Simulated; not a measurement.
We consider Nb2O5 (C2/m, No. 12, 7 atoms in the cell; start mp-1595), described by r²SCAN+rVV10 (plane waves, PAW).

Run with plane-wave cutoff 560 eV, 10×10×8 k mesh (along the axes of the cell as run), Fermi–Dirac smearing 0.01 eV, no spin polarisation, scalar-relativistic PAW data made under PBE.

Cell (relaxed at this level):

```
CELL_PARAMETERS angstrom
      6.43822    -1.90838     0.00708
      6.43822     1.90838     0.00708
     -0.05388     0.00000     3.96666
ATOMIC_POSITIONS crystal
  Nb 0.85360 0.85360 0.93401
  Nb 0.14640 0.14640 0.06599
  O  0.85087 0.85087 0.48589
  O  0.14913 0.14913 0.51411
  O  0.00000 0.00000 0.00000
  O  0.68476 0.68476 0.00374
  O  0.31524 0.31524 0.99626
```

**Question.** Give the computed band gap, smallest direct gap on the k points sampled and Γ–Γ gap.

**Answer.** 
- band gap = 2.69 eV
- smallest direct gap on the k points sampled = 3.35 eV
- Γ–Γ gap = 3.68 eV

Spin–orbit coupling is not included.

A start named mp-… is a Materials Project structure, which need not be a measured phase.
